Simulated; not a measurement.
A stack in vacuum: PtSe2 (√3×√3) on WS2 (2×2), twisted by 30.0° (WS2 trigonal-prismatic (1H); PtSe2 octahedral (1T); layers strained to one cell).

Method: PBE+D3(BJ) (plane waves to 420 eV, PAW). Spin–orbit coupling is left out; with elements this heavy it can move edges by tenths of an eV. Its k-point mesh 6×6×1, Fermi–Dirac width 0.01 eV. A dipole correction is on.

Question: Predict its spacing, binding, gap and band alignment.

Answer: 
* **gap between facing atomic planes**: 3.17 Å
* **step of the vacuum level across the stack (top less bottom)**: +0.02 eV
* **in-plane strain of PtSe2 against the same sheet relaxed alone**: -1.6 %
* **interaction energy of the frozen layers**: -25.8 meV/Å²
* **interaction energy without the D3 term at this geometry**: +6.1 meV/Å²
* **PBE gap over the mesh and listed points off it**: 1.18 eV
* **valence and conduction edges under the vacuum level of the lower face**: 5.36 and 4.19 eV
* **valence and conduction offsets, upper less lower, from the shift of the potential inside the sheets**: +0.18 and -0.40 eV
* **pair of offsets from the separate layers' vacuum levels**: +0.17 and -0.41 eV
* **alignment**: type I (straddling)
